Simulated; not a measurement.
One system, several functionals: AlN (wurtzite), prismatic {10-10} plane, cut in the gap of 0.90 Å between AlN and AlN layers, slip along 1/3<11-23>

Plane waves (420 eV; r2SCAN 500 eV), PAW. Every level runs on PBE's geometry and lattice, references too; where a level's own lattice differs, its energies carry a bias. One fault in a tilted cell, atoms relaxed along the normal alone, height held. The relaxation kept the symmetry of its start, so a lower minimum of less symmetry isn't excluded. Γ-centred 8×5×2 mesh, Fermi-Dirac smearing of 0.05 eV. No spin-orbit coupling.

```tsv
level	highest fault energy of the shifts 1/6, 1/3, 1/2 and 2/3 (J/m²)	pressure of the bulk reference at PBE's lattice (GPa)	cost of a single point against PBEsol's (rough)
LDA	?	-8.1	0.9
PBEsol	?	?	1
PBE	10.43	0.0	like PBEsol
r2SCAN	11.13	-4.6	2
```

### Question
Some entries are withheld; supply them.

### Answer

- LDA, highest fault energy of the shifts 1/6, 1/3, 1/2 and 2/3 (J/m²): 10.14
- PBEsol, highest fault energy of the shifts 1/6, 1/3, 1/2 and 2/3 (J/m²): 10.23
- PBEsol, pressure of the bulk reference at PBE's lattice (GPa): -3.4
